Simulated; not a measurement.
Take BaTe in the rock salt structure (space group Fm-3m, No. 225; a = 7.064 Å) as the base. Axes: x, y, z lie along the cube axes.

Calculations: plane-wave PAW DFT at the PBE level (unnamed code 420 eV), no SOC.

The change: every lattice vector is stretched by 2.50 %, atoms relaxed at fixed cell.

Predict the stress tensor and what it implies for the stiffness.

Stress of the strained cell less that of the base (GPa, compression positive):
```
  -1.80    0.00    0.00
   0.00   -1.80    0.00
   0.00    0.00   -1.80
```

Then B = −ΔP/(ΔV/V₀) with ΔV/V₀ = 0.0769 gives secant stiffness values (nonlinear terms included at this strain): B ≈ 23 GPa.

As a check, the harmonic strain energy −½ V₀ Δσ:ε is 19 meV/atom; the computed energy rise is 20 meV/atom.

No phonon test of stability was made.
